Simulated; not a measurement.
# PbTe: point defects

Consider an 8-atom supercell of PbTe in the rock salt structure (space group Fm-3m, No. 225; a = 6.534 Å) at its relaxed geometry.

One neutral defect a cell, atoms relaxed at fixed cell.

The values are results of Kohn–Sham DFT with the r2SCAN functional, run with PAW and 500 eV plane waves, no spin-orbit coupling, not measurements.

| case | pressure | largest displacement of a host atom from its site in the perfect cell |
|---|---|---|
| perfect supercell | 0.0 GPa | – |
| Fe on a Te site, symmetric start | -2.2 GPa | 0.00 Å |
| Li interstitial (started 2.55 Å from the nearest host atom) | 2.3 GPa | 0.27 Å |
| Pb on a Te site (antisite), symmetric start | -0.5 GPa | 0.00 Å |
| Te on a Pb site (antisite) | (withheld) | (withheld) |

Problem. Some entries are withheld; estimate them.

Solution. 
- Te on a Pb site (antisite), pressure: -0.4 GPa
- Te on a Pb site (antisite), largest displacement of a host atom from its site in the perfect cell: 0.03 Å

The magnetic state is the one reached from the starting moments; the real material's order can differ, and small cells can't hold many antiferromagnetic ones. In so small a cell the defect repeats every few ångströms: this is an ordered compound, not a dilute defect. The mesh was chosen for an insulator and is coarse for the gapless case. Defects with a symmetric start kept the site's symmetry and may sit on a saddle; the others started slightly shaken. Starting moments died away, wholly or in part, for Li interstitial (started 2.55 Å from the nearest host atom) and Pb on a Te site (antisite); another magnetic solution may exist.
